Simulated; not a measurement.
A structure of HfO2-1T on HfO2-1T (facing atoms over hollows or bridges) off equilibrium:

```
CELL_PARAMETERS angstrom
      3.24211     0.00000     0.00000
     -1.62105     2.80775     0.00000
      0.00000     0.00000    26.11000
ATOMIC_POSITIONS crystal
  O  0.66667 0.33333 0.34470
  Hf 0.00000 0.00000 0.39075
  O  0.33333 0.66667 0.43681
  O  0.66667 0.33333 0.56319
  Hf 0.00000 0.00000 0.60925
  O  0.33333 0.66667 0.65530
```

Computed with PBE+D3(BJ) (plane waves to 420 eV, PAW). Scalar-relativistic, without spin–orbit coupling. Its k-point mesh 12×12×1, Fermi–Dirac width 0.01 eV. A dipole correction is on.

Question: What forces act on the atoms (eV/Å, in the order given)?

Answer: 
| atom | Fx | Fy | Fz |
|---|---|---|---|
| O1 | 0.000 | 0.000 | 3.408 |
| Hf2 | 0.000 | 0.000 | 0.048 |
| O3 | 0.000 | 0.000 | -3.384 |
| O4 | 0.000 | 0.000 | 3.384 |
| Hf5 | 0.000 | 0.000 | -0.048 |
| O6 | 0.000 | 0.000 | -3.408 |
